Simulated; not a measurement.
# SrO with two functionals, pressure 1.5 GPa

Take SrO in the rock salt structure (space group Fm-3m, No. 225; a = 5.195 Å) as the base.

(Cell as relaxed with PBE.)

Levels (PAW): PBE (420 eV, no spin-orbit coupling); r2SCAN (500 eV, scalar-relativistic without spin-orbit coupling).

Each level relaxes its own structure.

```
base                      PBE    r2SCAN
-------------------  --------  --------
volume per atom      17.53 Å³  17.17 Å³
lattice parameter a   5.195 Å   5.160 Å
band gap              3.33 eV   3.80 eV
```

The change: cell and atoms relaxed at a pressure of 1.5 GPa.

```csv
quantity,PBE,r2SCAN
shortest interatomic distance,2.583 Å,?
band gap,3.32 eV,?
```

Task: Predict the r2SCAN column.

Result: 
- shortest interatomic distance, r2SCAN: 2.567 Å
- band gap, r2SCAN: 3.79 eV

PBE's shortest interatomic distance lies 0.016 Å above r2SCAN's (0.6 %); PBE's band gap lies 0.47 eV below r2SCAN's. Neither level is exact; r2SCAN is the comparison here, not a measurement.

Load acts through the strain it causes; cell and atoms are relaxed under it. Stability against distortions was not tested.
